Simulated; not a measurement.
The parent structure is BaTiO3 in the cubic perovskite structure (space group Pm-3m, No. 221; a = 3.9940 Å).

All numbers come from DFT with r2SCAN, PAW potentials and a 500 eV plane-wave cutoff, no spin-orbit coupling.

Base values:

```
Property                        Result
-----------------------------  -------
Lattice parameter a            3.994 Å
Band gap                       2.17 eV
Width of the top valence band  0.96 eV
```

One thing is altered: Ca takes the place of Ba on all its sites, then cell and atoms are relaxed.

Tabulated Pauling electronegativity and covalent radius: Ba 0.89, 2.15 Å; Ca 1.00, 1.76 Å.

Question: What happens to the lattice parameter a?

Answer: The lattice parameter a shrinks by 0.142 Å to 3.852 Å.

Question: Estimate the effect on the band gap.

Answer: The band gap increases by 0.152 eV, from 2.17 eV to 2.33 eV.

Question: What does the calculation give for the width of the top valence band after the change?

Answer: The width of the top valence band goes up by 0.14 eV, from 0.96 eV to 1.10 eV.

Stability against distortions was not tested. The final runs are not spin-polarised. Many cubic perovskites are stable only at high temperature; tilts and polar distortions were not tested. This is not the structure that BaTiO3 has at room temperature and ambient pressure.
